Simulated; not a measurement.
```
CELL_PARAMETERS angstrom
      4.04775     0.00000     0.00000
      0.00000     6.64665     0.00000
      0.00000     0.00000    37.24058
ATOMIC_POSITIONS crystal
  In 0.00000 0.00760 0.00221
  P  0.00000 0.38490 0.99676
  In 0.50000 0.49467 0.03265
  P  0.50000 0.87647 0.03565
  In 0.50000 0.99821 0.10115
  P  0.50000 0.37861 0.09841
  In 0.00000 0.49723 0.13360
  P  0.00000 0.87789 0.13615
  In 0.00000 0.99764 0.20161
  P  0.00000 0.37817 0.19912
  In 0.50000 0.49751 0.23428
  P  0.50000 0.87808 0.23673
  In 0.50000 0.99754 0.30221
  P  0.50000 0.37810 0.29976
  In 0.00000 0.49752 0.33491
  P  0.00000 0.87809 0.33734
  In 0.00000 0.99752 0.40282
  P  0.00000 0.37809 0.40039
  In 0.50000 0.49752 0.43553
  P  0.50000 0.87809 0.43796
  In 0.50000 0.99752 0.50344
  P  0.50000 0.37809 0.50101
  In 0.00000 0.49754 0.53615
  P  0.00000 0.87810 0.53859
  In 0.00000 0.99751 0.60408
  P  0.00000 0.37808 0.60162
  In 0.50000 0.49764 0.63674
  P  0.50000 0.87817 0.63923
  In 0.50000 0.99723 0.70475
  P  0.50000 0.37789 0.70220
  In 0.00000 0.49821 0.73720
  P  0.00000 0.87861 0.73994
  In 0.00000 0.99467 0.80570
  P  0.00000 0.37647 0.80270
  In 0.50000 0.50760 0.83614
  P  0.50000 0.88490 0.84159
  Zn 0.50000 0.99535 0.90138
  Se 0.50000 0.37082 0.90416
  Zn 0.00000 0.49535 0.93697
  Se 0.00000 0.87082 0.93419
```

Method: PBE (plane waves to 420 eV, PAW). Spin–orbit coupling is left out; PBE gaps are too small against experiment. Its k-point mesh 6×4×1, Fermi–Dirac width 0.01 eV.

Question: This cell holds two materials in layers. Name them, and give its gap.

Answer: A (10-10) superlattice of 9 layers of InP and 1 of ZnSe (both in the wurtzite type), in-plane lattice that of ZnSe; the cell holds In18P18Zn2Se2 (InP and ZnSe held in this type, which need not be the stable form).
```
Property                                                                                         Result
----------------------------------------------------------------------  -------------------------------
strain of bulk InP held on this lattice, in plane and along the normal  -3.80 and -3.69 %, then +2.89 %
PBE gap of the superlattice over the mesh and listed points off it                              0.62 eV
```
